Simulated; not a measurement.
SnTe: energy against volume

SnTe (rock salt, Fm-3m, 30.296 Å³/atom at rest, cube axes along x, y and z) under an equal strain ε along all three axes. LDA in a plane-wave DFT program (PAW, default set), 420 eV, 9×9×9 Γ-centred mesh, Fermi-Dirac smearing 0.05 eV; ions are relaxed within the symmetry of each cell.

Here V stands for volume and E for E less E0.

| volume (Å³/atom) | E less E0 (meV/atom) | pressure (GPa) |
|---|---|---|
| 28.514 | 18.52 | 3.52 |
| 28.953 | 10.23 | 2.54 |
| 29.396 | 4.47 | 1.63 |
| 29.844 | 1.10 | 0.79 |
| 30.296 | 0.00 | 0.00 |
| 30.753 | 1.05 | -0.73 |
| 31.214 | 4.15 | -1.41 |
| 31.680 | 9.18 | -2.04 |
| 32.150 | 16.04 | -2.63 |
| 33.105 | ? | ? |

Taking the third-order Birch-Murnaghan form, a cubic in V^(-2/3) for E over the 9 complete rows: With u = V^(-2/3) - 0.1030, the rows have u = 0.0041424, 0.0030566, 0.0019884, 0.0009350, -0.0001013, -0.0011233, -0.0021288, -0.0031205, -0.0040963. Least squares gives E = 0.010 + 210.4·u + 1017224·u² + 2572531·u³. Residuals (row less fit): 0.001, 0.000, 0.000, 0.002, 0.001, -0.004, 0.003, -0.001, 0.000; standard error 0.002 (degrees of freedom: 5). Its minimum lies at u = -0.0001035, so V0 = (0.1028965)^(-3/2) = 30.30. There d²E/du² = 2033000 and d³E/du³ = 1.544e7, so B0 = (4/9) × 30.30^(-7/3) × 2033000 × 0.160218 = 50.6 GPa (the last factor turns the table's units into GPa).

Q: Estimate the missing E (V = 33.105); what did the run itself give?

A: u = -0.0060076, so E = 0.010 + 210.4 × (-0.0060076) + 1017224 × (-0.0060076)² + 2572531 × (-0.0060076)³ = 34.901 meV/atom. The calculation gives 34.89 meV/atom, 0.011 meV/atom below the prediction (0.0 % of the range of E in the table). The row lies outside the fitted rows, so this is an extrapolation. The fitted rows scatter only by rounding.

This level, without spin-orbit coupling, leaves no gap over 0.05 eV at linear strains ε of 0.02 and 0.03, where the mesh may be coarse. Other structures, which can take over under pressure, weren't tried. SnTe stands in this structure, which distorts at low temperature. Rows are the converged runs of the series near zero and its far end; series whose fitted rows scatter by over a few per cent of the range, as at a crossing or softening among them, aren't shown in this form.
